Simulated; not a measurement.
Start of a relaxation of (Ga,In)2O3 alloy cell Ga3InO6 (beta-gallia start), prepared with a machine-learned potential:

```xyz
20
Lattice="0.0000 -3.1826 0.0000 12.4023 0.0000 -2.9423 0.0080 0.0000 6.0339" Properties=species:S:1:pos:R:3 pbc="T T T"
Ga     0.9437     0.0000     4.4523
Ga     7.5226    -1.5913     3.1093
Ga    11.0889     0.0000    -1.4888
Ga     5.2654    -1.5913     0.1105
Ga     8.2149     0.0000    -0.0184
In     1.8464    -1.5913     1.3876
In     4.3628     0.0000     3.1752
Ga    10.3966    -1.5913     1.6388
O      1.8844     0.0000    -0.0062
O      8.2956    -1.5913    -1.2225
O     10.3159     0.0000     2.8429
O      4.3247    -1.5913     4.5690
O      2.0701     0.0000     2.9291
O      8.3960    -1.5913     1.4213
O     10.2155     0.0000     0.1992
O      4.1391    -1.5913     1.6337
O      6.2582     0.0000     0.1487
O     12.0754    -1.5913    -1.4633
O      6.5361     0.0000     3.0837
O     -0.0490    -1.5913     4.4141
```

All values below come from PBE (plane waves to 420 eV, PAW). Scalar-relativistic, without spin–orbit coupling. Its k-point mesh 7×2×4, Fermi–Dirac width 0.01 eV.

Held fixed: nothing of the cell; free forces relaxed under 0.03 eV/Å.

**Question.** What does it relax into, and how much energy is released?

**Answer.** The energy falls by 0.026 eV, and the end has space group P2_1/m, which the start had and the run cannot lower.

```xyz
20
Lattice="0.0000 -3.1783 0.0000 12.4595 0.0000 -2.8586 0.0389 0.0000 5.9922" Properties=species:S:1:pos:R:3 pbc="T T T"
Ga     0.9655     0.0000     4.4216
Ga     7.5406    -1.5891     3.1381
Ga    11.1875     0.0000    -1.4338
Ga     5.3032    -1.5891     0.1413
Ga     8.2649     0.0000     0.0398
In     1.8951    -1.5891     1.3645
In     4.3735     0.0000     3.1984
Ga    10.4632    -1.5891     1.6646
O      1.9201     0.0000    -0.0199
O      8.3165    -1.5891    -1.1705
O     10.4117     0.0000     2.8749
O      4.3486    -1.5891     4.5828
O      2.1008     0.0000     2.9072
O      8.4631    -1.5891     1.4719
O     10.2650     0.0000     0.2325
O      4.1679    -1.5891     1.6557
O      6.3002     0.0000     0.2094
O     12.1765    -1.5891    -1.3888
O      6.5516     0.0000     3.0932
O     -0.0315    -1.5891     4.3535
```
